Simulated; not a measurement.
Surface: alpha-Al2O3(0001), fully hydroxylated, (sqrt3 x sqrt3)R30 cell, 3 oxygen layers, lowest OH layer fixed; cell 8.3 x 8.3 Å at 120°; about 4 Å thick over the host's atoms, 18 atoms held. Calculation: PBE-D3(BJ) (plane waves to 420 eV, PAW). k mesh 1 x 1 x 1. The slab states were run without spin polarisation. No spin-orbit coupling. No Hubbard U. A thicker slab, a larger cell or a denser mesh can move such energies by a tenth of an eV or more. All energies are electronic energies at 0 K, without vibrations. Each state was relaxed from one prepared geometry.

End state of this step: TaF5 exchanges a ligand with a surface O-H group and HF forms. Atoms near the product:

```
atom     x (Å)  y (Å)  z (Å)
------  ------  -----  -----
O(2)    -4.116  6.982  6.175
O(3)    -3.926  4.285  6.459
O(4)     0.852  4.176  6.156
O(5)    -1.586  8.328  6.137
O(6)    -1.543  5.361  6.290
O(8)     0.725  6.959  6.177
Al(11)   0.016  5.540  5.292
Al(12)  -0.034  8.292  4.989
Al(13)  -2.353  4.131  4.908
O(23)   -0.761  6.793  4.052
H(48)    0.749  9.350  7.082
H(50)   -3.150  7.061  6.251
H(51)   -1.412  6.351  7.549
H(52)    1.247  4.299  7.032
H(53)   -1.453  8.354  7.099
H(54)   -1.397  4.637  6.934
H(56)    0.433  7.067  7.102
Ta(a0)  -3.922  4.158  8.304
F(a1)   -3.830  5.814  9.169
F(a2)   -1.103  6.887  8.302
F(a3)   -4.164  2.423  8.967
F(a4)   -5.833  4.365  8.540
F(a5)   -2.061  3.986  8.675
```

### Question
What energy does it take to move HF into the gas, one a cell, with the surface relaxed behind it, and what are its closest contacts before it leaves?

### Answer
0.30 eV. Its closest contacts to the rest of the cell: H(51)...O(6) 1.61 Å, H(51)...H(54) 1.82 Å, F(a2)...H(53) 1.93 Å.

Here TaF5 is the monomer.
